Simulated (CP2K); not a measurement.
# A short convergence ladder for MnF2 (Cmm2, 6 atoms in the cell)

```
CELL_PARAMETERS angstrom
      4.84565     0.00000     0.00000
      0.00000     4.84565     0.00000
      0.00000     0.00000     3.29345
ATOMIC_POSITIONS crystal
  Mn 0.00000 0.00000 0.01518
  Mn 0.50000 0.50000 0.50000
  F  0.30500 0.30500 0.00000
  F  0.80500 0.19500 0.50000
  F  0.19500 0.80500 0.50000
  F  0.69500 0.69500 0.00000
```
Moments meant for the start (each program seeds them in its own way; μB, in the order of the atoms Mn Mn F F F F): 5.0 -5.0 0.0 0.0 0.0 0.0.

Base method: LDA (Pade form), GPW, DZVP-MOLOPT-SR-GTH basis, GTH-PADE potentials (GTH_POTENTIALS) in CP2K 2026.2.

Base settings: UKS = T; CUTOFF = 600 Ry; REL_CUTOFF = 60 Ry; SMEAR/METHOD = FERMI_DIRAC; ELECTRONIC_TEMPERATURE = 232.09 K; KPOINTS/SCHEME = MONKHORST-PACK 2 2 3; GAMMA_CENTERED = T; XC_FUNCTIONAL = PADE; Mn1/BASIS_SET = DZVP-MOLOPT-SR-GTH-q15; Mn1/POTENTIAL = GTH-PADE-q15.

Core times come from one kind of shared machine, to one figure; runs under 30 s give none.

**The width of Fermi-Dirac smearing**

The mesh stays at the base's, so the ladder's end is converged at best in this setting alone.

Only quantities that move along the ladder and can be compared are tabulated; the gap is left out on so coarse a mesh.

All runs start from the same antiferromagnetic moments, but the site moments reached differ: wide smearing mixes in excited electronic states and can itself weaken them, which is part of the effect of this setting.

| ELECTRONIC_TEMPERATURE | free energy less the last step's (meV/atom) | pressure (GPa) | largest difference of a force vector from the last step's (eV/Å) | core time / last (rough) |
|---|---|---|---|---|
| 11604.5 K | -611.14 | -10.00 | 0.075 | 1 |
| 5802.26 K | -43.48 | -5.99 | 0.021 | 0.9 |
| 2320.9 K | -0.27 | -4.94 | 0.001 | 0.8 |
| 1160.45 K | 0.00 | -4.93 | 0.000 | 1 |

Widest ELECTRONIC_TEMPERATURE that holds the forces within 0.005 eV/Å of the last step, with all finer ones: 2320.9 K; the step before is off by 0.021 eV/Å.

Widest ELECTRONIC_TEMPERATURE that holds the free energy within 2 meV/atom of the last step, with all finer ones: 2320.9 K; the step before is off by 43 meV/atom.

Widest ELECTRONIC_TEMPERATURE that holds the pressure within 0.05 GPa of the last step, with all finer ones: 2320.9 K; the step before is off by 1.1 GPa.

On the base run: the starting cell has typed, rounded lattice constants, without a prior relaxation at this level. Its lattice was rescaled by up to half a per cent. One atom was moved a little off its site on purpose. The magnetic order is the one reached from the typed start; others were not searched systematically. Values carry the incompleteness of an atom-centred basis. In the base run, with a pressure of about -5 GPa the cell is away from its equilibrium volume at this level.
